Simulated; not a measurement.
How the band gap of Al2O3 (C2/m, No. 12, 10 atoms in the cell; start mp-7048; this is θ-alumina, a metastable phase; the stable phase, corundum, has another space group) moves with the method

No measured value is used here.

| level (code) | value (eV) | cell (Å³/atom) |
|---|---|---|
| LDA | [?] | 9.16 |
| PBEsol | 4.54 (indirect) | 9.42 |
| r²SCAN | 5.55 (indirect) | 9.36 |
| dielectric-dependent PBEsol hybrid | [?] | 9.42 |
| HSE06 | 6.49 (indirect) | 9.42 |
| PBE0 | 7.23 (indirect) | 9.42 |

Task: What belongs in the gaps?

Result: 
- LDA, value (eV): 4.84 (indirect)
- dielectric-dependent PBEsol hybrid, value (eV): 7.79 (indirect)

Computed values are for a static lattice.  Values are at the level's own equilibrium cell; dielectric-dependent PBEsol hybrid at the PBEsol cell; HSE06 at the PBEsol cell; PBE0 at the PBEsol cell. Cutoffs and k meshes differ between the levels. The program's density-functional and Hartree–Fock values are scalar-relativistic unless marked +SOC, with PAW data made under PBE.

The start named mp-7048 is a Materials Project structure.
